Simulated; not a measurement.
Take SnS$_{2}$ in the CdI2 type structure (space group P-3m1, No. 164; a = 3.6261 Å, c = 5.5729 Å; layered, stacked along the Cartesian z axis) as the base.

Modification: a negative pressure, −1 GPa.

Levels (PAW): PBEsol-D3(BJ) (420 eV, spin-orbit coupling left out); r2SCAN (500 eV, scalar-relativistic without spin-orbit coupling); HSE06 (420 eV, scalar-relativistic without spin-orbit coupling).

One geometry, relaxed with PBEsol-D3(BJ), under each level:

| level | band gap | lowest conduction level above the VBM at special points |
|---|---|---|
| PBEsol-D3(BJ) | 1.10 eV | L 1.29 eV; M 1.56 eV; K 1.60 eV; Γ 1.66 eV |
| r2SCAN | ___ | ___ |
| HSE06 | 2.05 eV | L 2.22 eV; M 2.46 eV; K 2.59 eV; Γ 2.72 eV |

Problem. Give the withheld r2SCAN results.

Solution. 
- r2SCAN, band gap: 1.51 eV
- r2SCAN, lowest conduction level above the VBM at special points: L 1.68 eV; M 1.92 eV; K 1.99 eV; Γ 2.23 eV

Single points use the geometry relaxed with PBEsol-D3(BJ). Their cutoffs differ, which shifts pressures a little. HSE06 gaps are upper bounds (no full band path). Load acts through the strain it causes; cell and atoms are relaxed under it. Whether these cells are dynamically stable was not tested.
